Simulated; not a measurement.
Take CdS in the zinc blende structure (space group F-43m, No. 216; a = 5.9267 Å) as the base. Axes: x, y, z lie along the cube axes.

Calculations: plane-wave PAW DFT at the PBE level (unnamed code 420 eV), scalar-relativistic without spin-orbit coupling.

Strains are applied to the cell and any free atomic positions relax.

One change was made to it. Results:

| quantity | base | after |
|---|---|---|
| gap character | direct at Γ | direct at Γ |
| band gap | 1.04 eV | 1.02 eV |
| valence-band top at Γ (three highest levels, from the VBM) | 0.00, 0.00, 0.00 eV | 0.00, -0.02, -0.04 eV |

Problem. Name the change that was made.
(A) tensor shear ε_xy = +1.71 %
(B) tensor shear ε_xy = +2.00 %
(C) tensor shear ε_xy = +0.57 %

Solution. C, tensor shear ε_xy = +0.57 %. For comparison, the band gap in the other runs: tensor shear ε_xy = +1.71 % gives 0.97 eV; tensor shear ε_xy = +2.00 % gives 0.96 eV.

Whether these cells are dynamically stable was not tested. k-point labels follow each cell's own Brillouin zone.
